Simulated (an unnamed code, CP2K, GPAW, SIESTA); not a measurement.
**One structure in several programs: SiC (P6_3mc, 4 atoms in the cell)**

Band-structure calculation.

```yaml
crystal:
  lattice:
    - [3.02065, 0.00000, 0.00000]
    - [-1.51032, 2.61596, 0.00000]
    - [0.00000, 0.00000, 4.95847]
  atoms:
    - { symbol: Si, position: [0.33333, 0.66667, 0.49960] }
    - { symbol: Si, position: [0.66667, 0.33333, 0.99960] }
    - { symbol: C, position: [0.33333, 0.66667, 0.87540] }
    - { symbol: C, position: [0.66667, 0.33333, 0.37540] }
```

Shared settings, as the unnamed code writes them: kpoints.mp_grid.grid = 13 13 7; scf.occupations.method = fixed. Potentials and cutoffs stand in the table.

```json
[
 {"code": "GPAW", "model": "PBE, GPAW PAW datasets PBE (gpaw-data 1.0.1)", "gap along the path (eV)": "2.16", "smallest direct gap (eV)": "4.07", "cutoff": "950 eV"},
 {"code": "CP2K", "model": "PBE, GPW, DZVP-MOLOPT-SR-GTH basis, GTH-PBE potentials (GTH_POTENTIALS)", "gap along the path (eV)": "2.24", "smallest direct gap (eV)": "4.12", "cutoff": "grid 400 Ry"},
 {"code": "SIESTA", "model": "GGA PBE, numerical atomic orbitals DZP, PseudoDojo PBE standard norm-conserving potentials (rewritten from UPF to PSML)", "gap along the path (eV)": "2.16", "smallest direct gap (eV)": "4.05", "cutoff": "grid 300 Ry"},
 {"code": "unnamed code", "model": "PBE, default PAW files", "gap along the path (eV)": "2.18", "smallest direct gap (eV)": "4.08", "cutoff": "420 eV"}
]
```

The spread over the programs that give each value: gap along the path within 0.08 eV; smallest direct gap within 0.07 eV.

CP2K and SIESTA use small atom-centred bases, whose incompleteness enters pressures, forces and empty levels differently from a plane-wave cutoff.

The starting cell comes from a database of computed structures (which also holds hypothetical and non-ambient phases and stackings), without a prior relaxation at this level. Its lattice was rescaled by a random factor within 2.5 % of one.

Left out of this page: Quantum ESPRESSO, Elk and FLEUR (not drawn, or without a comparable value); ABINIT (with a known weakness of the program).

Keys are those of the unnamed code.
